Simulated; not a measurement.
**A computed series for ZrO2: response to strain**

Start from ZrO₂ (space group P4_2/nmc, No. 137; a = 3.621 Å, c = 5.284 Å). Axes: x, y, z lie along a, b, c of the conventional cell.

Strains are applied to the cell and any free atomic positions relax; under biaxial strain the out-of-plane vector relaxes too; under stress the whole cell relaxes.

All numbers come from plane-wave PAW DFT at the PBE level (unnamed code 420 eV), without spin-orbit coupling, earlier PAW set.

| case | volume per atom | gap character | band gap | smallest direct gap |
|---|---|---|---|---|
| base | 11.55 Å³ | indirect, k = (0.222, 0.222, 0) in the run's primitive reciprocal basis → Γ | 4.04 eV | 4.14 eV |
| biaxial strain −0.68 %, plane normal [001], relaxed out of plane | 11.42 Å³ | indirect, Z → Γ | 4.12 eV | 4.19 eV |
| isotropic strain −1.88 % | 10.91 Å³ | indirect, A → Γ | 4.13 eV | 4.23 eV |
| isotropic strain −1.14 % | 11.16 Å³ | indirect, Z → Γ | 4.12 eV | 4.20 eV |
| isotropic strain −0.57 % | 11.35 Å³ | indirect, Z → Γ | 4.09 eV | 4.17 eV |
| uniaxial strain ε_yy = +4.63 % | 12.08 Å³ | indirect, k = (0.111, 1/3, 0) in the run's primitive reciprocal basis → Γ | 3.68 eV | 3.83 eV |
| uniaxial stress, 1 GPa tension along x | 11.56 Å³ | indirect, k = (0.222, 0.222, 0) in the run's primitive reciprocal basis → Γ | 4.03 eV | 4.12 eV |
| uniaxial stress, 5 GPa compression along z | 11.37 Å³ | – | 3.87 eV | 3.99 eV |

Stability under load was not tested beyond the relaxation. This is not the structure that ZrO2 has at room temperature and ambient pressure. k-point labels follow each cell's own Brillouin zone.
